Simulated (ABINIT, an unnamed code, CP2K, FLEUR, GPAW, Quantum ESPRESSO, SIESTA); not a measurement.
**Code comparison for BiIO (P4/nmm, 6 atoms in the cell)**

Self-consistent single point.

```xyz
6
Lattice="4.0779 0.0000 0.0000 0.0000 4.0779 0.0000 0.0000 0.0000 9.7815" Properties=species:S:1:pos:R:3 pbc="T T T"
Bi     0.0000     2.0389     8.5421
Bi     2.0389     0.0000     1.2394
I      2.0389     0.0000     6.6562
I      0.0000     2.0389     3.1253
O      0.0000     0.0000     0.0000
O      2.0389     2.0389     0.0000
```

All programs got the same cell, k-point mesh and kind of occupations (some realise fixed ones as a very narrow smearing) (in the unnamed code's words: kpoints.mp_grid.grid = 5 5 3; scf.occupations.method = fixed); potentials, basis and cutoffs are each program's usual ones.

```tsv
code	model	pressure (GPa)	largest force (eV/Å)	gap on the mesh (eV)	k-points	cutoff
GPAW	PBEsol, GPAW PAW datasets PBEsol (made by gpaw-setup)	–	0.455	1.335	12	950 eV
ABINIT	PBEsol, norm-conserving pseudopotentials (PseudoDojo nc-sr-04 PBEsol standard)	-4.42	0.432	1.336	12	1143 eV
unnamed code	PBEsol, PAW files made with PBE	-4.43	0.433	1.342	12	default
CP2K	PBEsol, GPW, DZVP-MOLOPT-SR-GTH basis, GTH-PBE potentials (GTH_POTENTIALS)	-1.57	0.146	1.233	38	grid 450 Ry
Quantum ESPRESSO	PBEsol, PseudoDojo standard norm-conserving (PBESOL) pseudopotentials	-4.42	0.432	1.336	12	85 Ry
FLEUR	PBEsol, all-electron FLAPW (FLEUR), scalar-relativistic valence	–	0.494	1.350	12	Kmax 4 1/bohr
SIESTA	GGA PBEsol, numerical atomic orbitals DZP, PseudoDojo PBEsol standard norm-conserving potentials (rewritten from UPF to PSML)	-3.50	0.253	1.286	38	grid 350 Ry
```

Size of the force on each atom (eV/Å):

```tsv
code	Bi1	Bi2	I3	I4	O5	O6
GPAW	0.455	0.455	0.323	0.323	0.000	0.000
ABINIT	0.432	0.432	0.339	0.339	0.000	0.000
unnamed code	0.433	0.433	0.329	0.329	0.000	0.000
CP2K	0.108	0.108	0.146	0.146	0.000	0.000
Quantum ESPRESSO	0.432	0.432	0.339	0.339	0.000	0.000
FLEUR	0.494	0.494	0.333	0.333	0.000	0.000
SIESTA	0.060	0.060	0.253	0.253	0.000	0.000
```

A dash marks a value that a program does not give, or that is left out as unsure.

Gaps are read on the mesh.

The spread over the programs that give each value: pressure within 2.86 GPa; largest force within 0.348 eV/Å; gap on the mesh within 0.117 eV.

The starting cell comes from a database of computed structures (which also holds hypothetical and non-ambient phases and stackings), without a prior relaxation at this level. Its lattice was rescaled by a random factor within 2.5 % of one. On the unnamed code's run: Spin-orbit coupling is off. In the base run, with a pressure of about -4 GPa the cell is away from its equilibrium volume at this level.

Question: Why do the programs differ, and what cannot be compared?

Answer: Differences of this kind can come from the potentials, where these differ, and from what each basis and cutoff leave unconverged. The valence holds different numbers of electrons (GPAW 56, ABINIT 56, the unnamed code 76, CP2K 36, Quantum ESPRESSO 56, FLEUR 76, SIESTA 56). The zero of total energies and Fermi levels follows the potentials and each program's conventions, so they are not compared here. CP2K and SIESTA use small atom-centred bases, whose incompleteness enters pressures, forces and empty levels differently from a plane-wave cutoff. FLEUR treats all electrons, but the usual bases taken here (sphere radii, linearisation, local orbitals, empty states) were not tested for convergence, so the values are no reference for the others. The unnamed code's pressure is given at a fixed set of plane waves, as the other plane-wave codes print theirs; with its correction for the finite basis it is -4.33 GPa. The pressure of GPAW is left out: its cutoff lies under the one at which its stress was checked. The pressure of CP2K (cutoff grid 450 Ry) stands apart; its basis, cutoff or potentials may be behind it, which these runs do not show. The programs reduce the same mesh by symmetry to different extents, which changes the work and not the result.

Keys are those of the unnamed code.
